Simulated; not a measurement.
The complex Ni vacancy + Al vacancy in NiAl (Pm-3m) (the Ni site; Al 2.51 Å away) and its isolated parts, neutral cells.

Method: PBE, PAW (plane waves to 420 eV). Cell and caveats: 54-site cell; 4×4×4 shifted k-points; no Hubbard U; finite-size errors of tenths of an eV; the relaxation kept the symmetry of the starting site.

| defect | charge | E_f, elements as references (eV) |
|---|---|---|
| Ni vacancy | 0 | 1.04 |
| Al vacancy | 0 | 2.64 |
| Ni vacancy + Al vacancy | 0 | 3.71 |

Binding energy, the parts less the complex: 1.04 + 2.64 − (3.71) = -0.03 eV, within the error of this cell, so no clear binding.
